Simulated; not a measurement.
Start of a relaxation of Si/Si0.25Ge0.75 zinc blende (001) superlattice on Ge (the alloy is one fixed pattern in a 16-atom cell, repeated, and so ordered):

```yaml
crystal:
  lattice:
    - [8.15530, 0.00000, 0.00000]
    - [0.00000, 8.15530, 0.00000]
    - [0.00000, 0.00000, 32.65815]
  atoms:
    - { symbol: Si, position: [0.00000, 0.00000, 0.00000] }
    - { symbol: Si, position: [0.00000, 0.50000, 0.00000] }
    - { symbol: Si, position: [0.50000, 0.00000, 0.00000] }
    - { symbol: Si, position: [0.50000, 0.50000, 0.00000] }
    - { symbol: Si, position: [0.25000, 0.00000, 0.04025] }
    - { symbol: Si, position: [0.25000, 0.50000, 0.04025] }
    - { symbol: Si, position: [0.75000, 0.00000, 0.04025] }
    - { symbol: Si, position: [0.75000, 0.50000, 0.04025] }
    - { symbol: Si, position: [0.25000, 0.25000, 0.08051] }
    - { symbol: Si, position: [0.25000, 0.75000, 0.08051] }
    - { symbol: Si, position: [0.75000, 0.25000, 0.08051] }
    - { symbol: Si, position: [0.75000, 0.75000, 0.08051] }
    - { symbol: Si, position: [0.00000, 0.25000, 0.12076] }
    - { symbol: Si, position: [0.00000, 0.75000, 0.12076] }
    - { symbol: Si, position: [0.50000, 0.25000, 0.12076] }
    - { symbol: Si, position: [0.50000, 0.75000, 0.12076] }
    - { symbol: Si, position: [0.00000, 0.00000, 0.16101] }
    - { symbol: Si, position: [0.00000, 0.50000, 0.16101] }
    - { symbol: Si, position: [0.50000, 0.00000, 0.16101] }
    - { symbol: Si, position: [0.50000, 0.50000, 0.16101] }
    - { symbol: Si, position: [0.25000, 0.00000, 0.20127] }
    - { symbol: Si, position: [0.25000, 0.50000, 0.20127] }
    - { symbol: Si, position: [0.75000, 0.00000, 0.20127] }
    - { symbol: Si, position: [0.75000, 0.50000, 0.20127] }
    - { symbol: Si, position: [0.25000, 0.25000, 0.24152] }
    - { symbol: Si, position: [0.25000, 0.75000, 0.24152] }
    - { symbol: Si, position: [0.75000, 0.25000, 0.24152] }
    - { symbol: Si, position: [0.75000, 0.75000, 0.24152] }
    - { symbol: Si, position: [0.00000, 0.25000, 0.28178] }
    - { symbol: Si, position: [0.00000, 0.75000, 0.28178] }
    - { symbol: Si, position: [0.50000, 0.25000, 0.28178] }
    - { symbol: Si, position: [0.50000, 0.75000, 0.28178] }
    - { symbol: Si, position: [0.00000, 0.00000, 0.32203] }
    - { symbol: Si, position: [0.00000, 0.50000, 0.32203] }
    - { symbol: Si, position: [0.50000, 0.00000, 0.32203] }
    - { symbol: Si, position: [0.50000, 0.50000, 0.32203] }
    - { symbol: Si, position: [0.25000, 0.00000, 0.36228] }
    - { symbol: Si, position: [0.25000, 0.50000, 0.36228] }
    - { symbol: Si, position: [0.75000, 0.00000, 0.36228] }
    - { symbol: Si, position: [0.75000, 0.50000, 0.36228] }
    - { symbol: Si, position: [0.25000, 0.25000, 0.40254] }
    - { symbol: Si, position: [0.25000, 0.75000, 0.40254] }
    - { symbol: Si, position: [0.75000, 0.25000, 0.40254] }
    - { symbol: Si, position: [0.75000, 0.75000, 0.40254] }
    - { symbol: Si, position: [0.00000, 0.25000, 0.44279] }
    - { symbol: Si, position: [0.00000, 0.75000, 0.44279] }
    - { symbol: Si, position: [0.50000, 0.25000, 0.44279] }
    - { symbol: Si, position: [0.50000, 0.75000, 0.44279] }
    - { symbol: Ge, position: [0.00000, 0.00000, 0.48304] }
    - { symbol: Ge, position: [0.00000, 0.50000, 0.48304] }
    - { symbol: Ge, position: [0.50000, 0.00000, 0.48304] }
    - { symbol: Ge, position: [0.50000, 0.50000, 0.48304] }
    - { symbol: Ge, position: [0.25000, 0.00000, 0.52612] }
    - { symbol: Si, position: [0.25000, 0.50000, 0.52612] }
    - { symbol: Ge, position: [0.75000, 0.00000, 0.52612] }
    - { symbol: Si, position: [0.75000, 0.50000, 0.52612] }
    - { symbol: Si, position: [0.25000, 0.25000, 0.56920] }
    - { symbol: Ge, position: [0.25000, 0.75000, 0.56920] }
    - { symbol: Si, position: [0.75000, 0.25000, 0.56920] }
    - { symbol: Ge, position: [0.75000, 0.75000, 0.56920] }
    - { symbol: Ge, position: [0.00000, 0.25000, 0.61228] }
    - { symbol: Ge, position: [0.00000, 0.75000, 0.61228] }
    - { symbol: Ge, position: [0.50000, 0.25000, 0.61228] }
    - { symbol: Ge, position: [0.50000, 0.75000, 0.61228] }
    - { symbol: Ge, position: [0.00000, 0.00000, 0.65536] }
    - { symbol: Ge, position: [0.00000, 0.50000, 0.65536] }
    - { symbol: Ge, position: [0.50000, 0.00000, 0.65536] }
    - { symbol: Ge, position: [0.50000, 0.50000, 0.65536] }
    - { symbol: Ge, position: [0.25000, 0.00000, 0.69844] }
    - { symbol: Si, position: [0.25000, 0.50000, 0.69844] }
    - { symbol: Ge, position: [0.75000, 0.00000, 0.69844] }
    - { symbol: Si, position: [0.75000, 0.50000, 0.69844] }
    - { symbol: Si, position: [0.25000, 0.25000, 0.74152] }
    - { symbol: Ge, position: [0.25000, 0.75000, 0.74152] }
    - { symbol: Si, position: [0.75000, 0.25000, 0.74152] }
    - { symbol: Ge, position: [0.75000, 0.75000, 0.74152] }
    - { symbol: Ge, position: [0.00000, 0.25000, 0.78460] }
    - { symbol: Ge, position: [0.00000, 0.75000, 0.78460] }
    - { symbol: Ge, position: [0.50000, 0.25000, 0.78460] }
    - { symbol: Ge, position: [0.50000, 0.75000, 0.78460] }
    - { symbol: Ge, position: [0.00000, 0.00000, 0.82768] }
    - { symbol: Ge, position: [0.00000, 0.50000, 0.82768] }
    - { symbol: Ge, position: [0.50000, 0.00000, 0.82768] }
    - { symbol: Ge, position: [0.50000, 0.50000, 0.82768] }
    - { symbol: Ge, position: [0.25000, 0.00000, 0.87076] }
    - { symbol: Si, position: [0.25000, 0.50000, 0.87076] }
    - { symbol: Ge, position: [0.75000, 0.00000, 0.87076] }
    - { symbol: Si, position: [0.75000, 0.50000, 0.87076] }
    - { symbol: Si, position: [0.25000, 0.25000, 0.91384] }
    - { symbol: Ge, position: [0.25000, 0.75000, 0.91384] }
    - { symbol: Si, position: [0.75000, 0.25000, 0.91384] }
    - { symbol: Ge, position: [0.75000, 0.75000, 0.91384] }
    - { symbol: Ge, position: [0.00000, 0.25000, 0.95692] }
    - { symbol: Ge, position: [0.00000, 0.75000, 0.95692] }
    - { symbol: Ge, position: [0.50000, 0.25000, 0.95692] }
    - { symbol: Ge, position: [0.50000, 0.75000, 0.95692] }
```

The numbers are results of PBE (plane waves to 420 eV, PAW), not measurements. Scalar-relativistic, without spin–orbit coupling. Its k-point mesh 4×4×1, Fermi–Dirac width 0.01 eV.

Held fixed: cell quantities a, b, angles; free forces relaxed under 0.025 eV/Å.

Task: What does it relax into, and how much energy is released?

Result: The energy falls by 0.419 eV, and the end has space group P2/m.

```yaml
crystal:
  lattice:
    - [8.15530, 0.00000, 0.00000]
    - [0.00000, 8.15530, 0.00000]
    - [0.00000, 0.00000, 32.52807]
  atoms:
    - { symbol: Si, position: [0.00000, 0.00136, 0.99916] }
    - { symbol: Si, position: [0.00000, 0.49895, 0.99984] }
    - { symbol: Si, position: [0.50000, 0.00136, 0.99916] }
    - { symbol: Si, position: [0.50000, 0.49895, 0.99984] }
    - { symbol: Si, position: [0.25000, 0.00101, 0.03940] }
    - { symbol: Si, position: [0.25000, 0.49924, 0.03984] }
    - { symbol: Si, position: [0.75000, 0.00101, 0.03940] }
    - { symbol: Si, position: [0.75000, 0.49924, 0.03984] }
    - { symbol: Si, position: [0.25000, 0.24978, 0.08012] }
    - { symbol: Si, position: [0.25000, 0.75045, 0.07967] }
    - { symbol: Si, position: [0.75000, 0.24978, 0.08012] }
    - { symbol: Si, position: [0.75000, 0.75045, 0.07967] }
    - { symbol: Si, position: [0.00000, 0.24981, 0.12024] }
    - { symbol: Si, position: [0.00000, 0.75030, 0.11997] }
    - { symbol: Si, position: [0.50000, 0.24981, 0.12024] }
    - { symbol: Si, position: [0.50000, 0.75030, 0.11997] }
    - { symbol: Si, position: [0.00000, 0.99987, 0.16036] }
    - { symbol: Si, position: [0.00000, 0.50023, 0.16027] }
    - { symbol: Si, position: [0.50000, 0.99987, 0.16036] }
    - { symbol: Si, position: [0.50000, 0.50023, 0.16027] }
    - { symbol: Si, position: [0.25000, 0.99989, 0.20055] }
    - { symbol: Si, position: [0.25000, 0.50012, 0.20054] }
    - { symbol: Si, position: [0.75000, 0.99989, 0.20055] }
    - { symbol: Si, position: [0.75000, 0.50012, 0.20054] }
    - { symbol: Si, position: [0.25000, 0.24990, 0.24074] }
    - { symbol: Si, position: [0.25000, 0.75010, 0.24074] }
    - { symbol: Si, position: [0.75000, 0.24990, 0.24074] }
    - { symbol: Si, position: [0.75000, 0.75010, 0.24074] }
    - { symbol: Si, position: [0.00000, 0.24979, 0.28103] }
    - { symbol: Si, position: [0.00000, 0.75012, 0.28094] }
    - { symbol: Si, position: [0.50000, 0.24979, 0.28103] }
    - { symbol: Si, position: [0.50000, 0.75012, 0.28094] }
    - { symbol: Si, position: [0.00000, 0.99971, 0.32135] }
    - { symbol: Si, position: [0.00000, 0.50019, 0.32110] }
    - { symbol: Si, position: [0.50000, 0.99971, 0.32135] }
    - { symbol: Si, position: [0.50000, 0.50019, 0.32110] }
    - { symbol: Si, position: [0.25000, 0.99957, 0.36170] }
    - { symbol: Si, position: [0.25000, 0.50024, 0.36128] }
    - { symbol: Si, position: [0.75000, 0.99957, 0.36170] }
    - { symbol: Si, position: [0.75000, 0.50024, 0.36128] }
    - { symbol: Si, position: [0.25000, 0.25072, 0.40156] }
    - { symbol: Si, position: [0.25000, 0.74906, 0.40201] }
    - { symbol: Si, position: [0.75000, 0.25072, 0.40156] }
    - { symbol: Si, position: [0.75000, 0.74906, 0.40201] }
    - { symbol: Si, position: [0.00000, 0.25101, 0.44151] }
    - { symbol: Si, position: [0.00000, 0.74871, 0.44221] }
    - { symbol: Si, position: [0.50000, 0.25101, 0.44151] }
    - { symbol: Si, position: [0.50000, 0.74871, 0.44221] }
    - { symbol: Ge, position: [0.00000, 0.00115, 0.48333] }
    - { symbol: Ge, position: [0.00000, 0.49851, 0.48472] }
    - { symbol: Ge, position: [0.50000, 0.00115, 0.48333] }
    - { symbol: Ge, position: [0.50000, 0.49851, 0.48472] }
    - { symbol: Ge, position: [0.25000, 0.00358, 0.52746] }
    - { symbol: Si, position: [0.25000, 0.49637, 0.52706] }
    - { symbol: Ge, position: [0.75000, 0.00358, 0.52746] }
    - { symbol: Si, position: [0.75000, 0.49637, 0.52706] }
    - { symbol: Si, position: [0.25000, 0.25480, 0.56895] }
    - { symbol: Ge, position: [0.25000, 0.74482, 0.56954] }
    - { symbol: Si, position: [0.75000, 0.25480, 0.56895] }
    - { symbol: Ge, position: [0.75000, 0.74482, 0.56954] }
    - { symbol: Ge, position: [0.00000, 0.25304, 0.61110] }
    - { symbol: Ge, position: [0.00000, 0.74702, 0.61360] }
    - { symbol: Ge, position: [0.50000, 0.25304, 0.61110] }
    - { symbol: Ge, position: [0.50000, 0.74702, 0.61360] }
    - { symbol: Ge, position: [0.00000, 0.00283, 0.65542] }
    - { symbol: Ge, position: [0.00000, 0.49697, 0.65772] }
    - { symbol: Ge, position: [0.50000, 0.00283, 0.65542] }
    - { symbol: Ge, position: [0.50000, 0.49697, 0.65772] }
    - { symbol: Ge, position: [0.25000, 0.00480, 0.69964] }
    - { symbol: Si, position: [0.25000, 0.49534, 0.69975] }
    - { symbol: Ge, position: [0.75000, 0.00480, 0.69964] }
    - { symbol: Si, position: [0.75000, 0.49534, 0.69975] }
    - { symbol: Si, position: [0.25000, 0.25463, 0.74170] }
    - { symbol: Ge, position: [0.25000, 0.74519, 0.74181] }
    - { symbol: Si, position: [0.75000, 0.25463, 0.74170] }
    - { symbol: Ge, position: [0.75000, 0.74519, 0.74181] }
    - { symbol: Ge, position: [0.00000, 0.25297, 0.78373] }
    - { symbol: Ge, position: [0.00000, 0.74718, 0.78602] }
    - { symbol: Ge, position: [0.50000, 0.25297, 0.78373] }
    - { symbol: Ge, position: [0.50000, 0.74718, 0.78602] }
    - { symbol: Ge, position: [0.00000, 0.00295, 0.82782] }
    - { symbol: Ge, position: [0.00000, 0.49695, 0.83030] }
    - { symbol: Ge, position: [0.50000, 0.00295, 0.82782] }
    - { symbol: Ge, position: [0.50000, 0.49695, 0.83030] }
    - { symbol: Ge, position: [0.25000, 0.00516, 0.87185] }
    - { symbol: Si, position: [0.25000, 0.49516, 0.87243] }
    - { symbol: Ge, position: [0.75000, 0.00516, 0.87185] }
    - { symbol: Si, position: [0.75000, 0.49516, 0.87243] }
    - { symbol: Si, position: [0.25000, 0.25367, 0.91432] }
    - { symbol: Ge, position: [0.25000, 0.74640, 0.91392] }
    - { symbol: Si, position: [0.75000, 0.25367, 0.91432] }
    - { symbol: Ge, position: [0.75000, 0.74640, 0.91392] }
    - { symbol: Ge, position: [0.00000, 0.25151, 0.95666] }
    - { symbol: Ge, position: [0.00000, 0.74886, 0.95809] }
    - { symbol: Ge, position: [0.50000, 0.25151, 0.95666] }
    - { symbol: Ge, position: [0.50000, 0.74886, 0.95809] }
```
